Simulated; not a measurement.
**Hypothetical P6_3/mmc SnS2, element substitutions**

Base system: SnS2 in the 2H-MoS2 type structure (space group P6_3/mmc, No. 194; a = 3.589 Å, c = 11.889 Å; a hypothetical phase, not in the database extracts checked; layered, stacked along the Cartesian z axis).

Each row replaces one element on all its sites; cell and atoms are relaxed.

Level of theory: plane-wave PAW DFT at the PBE-D3(BJ) level (unnamed code 420 eV), no SOC, earlier PAW set.

For the base:

| Item | Value |
|---|---|
| c/a ratio | 3.313 |

**Question.** The aim is a c/a ratio between 2.476 and 2.622. Which of these changes reaches it?
A) Sn → Si
B) Sn → Zn
C) Sn → C

**Answer.** B, Sn → Zn. It gives 2.559; Sn → Si gives 3.666; Sn → C gives 4.312. Changes not listed may reach it too

Whether these cells are dynamically stable was not tested. As relaxed here, ZnS2, SiS2 and CS2 are hypothetical phases, not in the database extracts checked. The final runs are not spin-polarised. ZnS2 and CS2 changed shape or symmetry markedly on relaxing and may have left the parent's structure type.
